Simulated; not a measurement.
How the band gap of cubic perovskite CsPbF3 moves with the method

No measured value is used here.

| level (code) | value (eV) |
|---|---|
| PBEsol+SOC | [?] |
| HSE06+SOC | 2.52 (direct) |
| PBE0 | 4.31 |
| G0W0@HSE06 | 5.32 |

**Question.** What belongs in the gaps?

**Answer.** 
- PBEsol+SOC, value (eV): 1.44 (direct)

Computed values are for a static lattice. Spin–orbit coupling is included only where a level's name says +SOC; with heavier elements it mostly lowers gaps and can invert bands.  G0W0@HSE06: filled d or f shells below the valence bands can shift G0W0 gaps through exchange with them, which wasn't tested here. G0W0@HSE06: GW on a hybrid start was not checked against another program. Values are at the measured cell. Cutoffs and k meshes differ between the levels. The program's density-functional and Hartree–Fock values are scalar-relativistic unless marked +SOC, with PAW data made under PBE.
